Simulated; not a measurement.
## A computed series for TiO2: response to strain

Base system: TiO2 in the rutile structure (space group P4_2/mnm, No. 136).

```yaml
crystal:
  lattice:
    - [4.59120, 0.00000, 0.00000]
    - [0.00000, 4.59120, 0.00000]
    - [0.00000, 0.00000, 2.93905]
  atoms:
    - { symbol: Ti, position: [0.00000, 0.00000, 0.00000] }
    - { symbol: Ti, position: [0.50000, 0.50000, 0.50000] }
    - { symbol: O, position: [0.30444, 0.30444, 0.00000] }
    - { symbol: O, position: [0.80444, 0.19556, 0.50000] }
    - { symbol: O, position: [0.19556, 0.80444, 0.50000] }
    - { symbol: O, position: [0.69556, 0.69556, 0.00000] }
```

Cartesian axes are those of the cell as printed.

Strains are applied to the cell and any free atomic positions relax.

Computed with an electronic-structure code, PBEsol, PAW, cutoff 420 eV, scalar-relativistic without spin-orbit coupling.

Notes on the quantities. energy relative to the base: free energy F.

```csv
uniaxial strain ε_zz (%),energy relative to the base (meV/atom)
0,0.0
0.6,?
1.2,2.3
1.8,5.0
2.4,8.9
3,13.6
```

Problem. Fit ΔE = Aε² + Bε³ (ε in %) to the rows shown and predict the withheld row.

Solution. Least squares on the printed values gives A = 1.63 and B = -0.040 meV/atom (largest residual 0.1 meV/atom); this predicts 0.6 meV/atom, and the run gives 0.6 meV/atom, in agreement.

No phonon test of stability was made. The final runs are not spin-polarised.
